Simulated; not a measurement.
We consider antifluorite Na₂Te, described by PBEsol+SOC (plane waves, PAW).

Run with plane-wave cutoff 520 eV, 8×8×8 k mesh, Fermi–Dirac smearing 0.01 eV, PAW data made under PBE.

Computed at the level's own relaxed cell.

Task: Predict the pressure derivative B′ of the bulk modulus, band gap, bulk modulus B0 and lattice constant a.

Result: 
pressure derivative B′ of the bulk modulus: 4.3
band gap: 1.78 eV (direct)
bulk modulus B0: 20.1 GPa
lattice constant a: 7.249 Å
